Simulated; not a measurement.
## Effect of biaxial strain −4.97 %, plane normal [111], relaxed out of plane on Al

Base system: Al in the fcc (Cu type) structure (space group Fm-3m, No. 225; a = 4.041 Å; relaxed with 0.1 eV smearing). Axes: x, y, z lie along the cube axes.

It is then changed as follows: compressive biaxial strain of 4.97 % in the plane normal to [111], as in epitaxy on a mismatched substrate; the out-of-plane cell vector and the atoms relax.

Level of theory: PBE (PAW, spin-orbit coupling left out), earlier PAW set. k-mesh 28×28×28 (Γ-centred); smearing 0.1 eV (Fermi–Dirac).

```json
[
 {"quantity": "volume per atom", "base": "16.49 Å³", "changed": "15.56 Å³", "shift": "-0.93 Å³"},
 {"quantity": "space group", "base": "Fm-3m (No. 225)", "changed": "R-3m (No. 166)", "shift": "–"},
 {"quantity": "energy relative to the base (free energy F)", "base": "0 meV/atom", "changed": "+41 meV/atom", "shift": "+41 meV/atom"},
 {"quantity": "pressure (mean of the normal stresses, compression positive)", "base": "0.0 GPa", "changed": "6.4 GPa", "shift": "+6.4 GPa"},
 {"quantity": "band gap", "base": "zero", "changed": "zero", "shift": "–"},
 {"quantity": "out-of-plane strain", "base": "–", "changed": "+4.48 %", "shift": "–"},
 {"quantity": "ratio −ε⊥/ε∥", "base": "–", "changed": "0.90", "shift": "–"},
 {"quantity": "mean in-plane stress (compression positive)", "base": "–", "changed": "+9.5 GPa", "shift": "–"}
]
```

Final structure (turned so that z lies along the plane normal):

```xyz
1
Lattice="2.7152 0.0000 0.0000 1.3576 2.3515 0.0000 1.3576 -0.7838 2.4374" Properties=species:S:1:pos:R:3 pbc="T T T"
Al     0.0000     0.0000     0.0000
```

Cost of the whole job for the changed cell (relaxation, final SCF and bands): roughly 2.4 core-minutes.

Stability against distortions was not tested.
